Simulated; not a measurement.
# MnSi: element substitutions

The reference is MnSi (space group P2_13, No. 198; ferromagnetic).

```
CELL_PARAMETERS angstrom
      4.47038     0.00000     0.00000
      0.00000     4.47038     0.00000
      0.00000     0.00000     4.47038
ATOMIC_POSITIONS crystal
  Mn 0.13708 0.13708 0.13708
  Mn 0.63708 0.36292 0.86292
  Mn 0.86292 0.63708 0.36292
  Mn 0.36292 0.86292 0.63708
  Si 0.84537 0.84537 0.84537
  Si 0.34537 0.65463 0.15463
  Si 0.15463 0.34537 0.65463
  Si 0.65463 0.15463 0.34537
```

Each row replaces one element on all its sites; cell and atoms are relaxed.

All numbers come from PBEsol/PAW, no spin-orbit coupling.

| variant | volume per atom | space group |
|---|---|---|
| base | 11.17 Å³ | P2_13 (No. 198) |
| Si → Hg | 17.73 Å³ | P2_13 (No. 198) |
| Si → Mg | 17.03 Å³ | P2_13 (No. 198) |
| Mn → Sn | 21.70 Å³ | Fm-3m (No. 225) |

Magnetic state unchecked against other starts. A substituted structure can be a hypothetical phase: it was relaxed in the symmetry of its start and not tested for stability.
